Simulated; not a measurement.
Start of a relaxation of (AlN)12/(GaN)2 wurtzite (0001) superlattice on AlN:

```xyz
28
Lattice="3.1302 0.0000 0.0000 -1.5651 2.7108 0.0000 0.0000 0.0000 35.4516" Properties=species:S:1:pos:R:3 pbc="T T T"
Al     0.0000     1.8072     0.0000
N      0.0000     1.8072     1.8869
Al     1.5651     0.9036     2.5092
N      1.5651     0.9036     4.3962
Al     0.0000     1.8072     5.0185
N      0.0000     1.8072     6.9054
Al     1.5651     0.9036     7.5277
N      1.5651     0.9036     9.4146
Al     0.0000     1.8072    10.0369
N      0.0000     1.8072    11.9238
Al     1.5651     0.9036    12.5461
N      1.5651     0.9036    14.4331
Al     0.0000     1.8072    15.0554
N      0.0000     1.8072    16.9423
Al     1.5651     0.9036    17.5646
N      1.5651     0.9036    19.4515
Al     0.0000     1.8072    20.0738
N      0.0000     1.8072    21.9607
Al     1.5651     0.9036    22.5830
N      1.5651     0.9036    24.4700
Al     0.0000     1.8072    25.0922
N      0.0000     1.8072    26.9792
Al     1.5651     0.9036    27.6015
N      1.5651     0.9036    29.4884
Ga     0.0000     1.8072    30.1507
N      0.0000     1.8072    32.1589
Ga     1.5651     0.9036    32.8211
N      1.5651     0.9036    34.8293
```

Method: PBE (plane waves to 420 eV, PAW). Scalar-relativistic, without spin–orbit coupling. Its k-point mesh 9×9×1, Fermi–Dirac width 0.01 eV.

Held fixed: cell quantities a, b, angles; free forces relaxed under 0.02 eV/Å.

**Question.** What does it relax into, and how much energy is released?

**Answer.** The energy falls by 0.075 eV, and the end has space group P3m1, which the start had and the run cannot lower.

```xyz
28
Lattice="3.1302 0.0000 0.0000 -1.5651 2.7108 0.0000 0.0000 0.0000 35.4425" Properties=species:S:1:pos:R:3 pbc="T T T"
Al     0.0000     1.8072    -0.0275
N      0.0000     1.8072     1.8848
Al     1.5651     0.9036     2.4845
N      1.5651     0.9036     4.3959
Al     0.0000     1.8072     4.9948
N      0.0000     1.8072     6.9065
Al     1.5651     0.9036     7.5052
N      1.5651     0.9036     9.4169
Al     0.0000     1.8072    10.0156
N      0.0000     1.8072    11.9274
Al     1.5651     0.9036    12.5262
N      1.5651     0.9036    14.4379
Al     0.0000     1.8072    15.0367
N      0.0000     1.8072    16.9484
Al     1.5651     0.9036    17.5473
N      1.5651     0.9036    19.4589
Al     0.0000     1.8072    20.0578
N      0.0000     1.8072    21.9694
Al     1.5651     0.9036    22.5684
N      1.5651     0.9036    24.4800
Al     0.0000     1.8072    25.0790
N      0.0000     1.8072    26.9908
Al     1.5651     0.9036    27.5870
N      1.5651     0.9036    29.4990
Ga     0.0000     1.8072    30.1814
N      0.0000     1.8072    32.1617
Ga     1.5651     0.9036    32.8377
N      1.5651     0.9036    34.8255
```
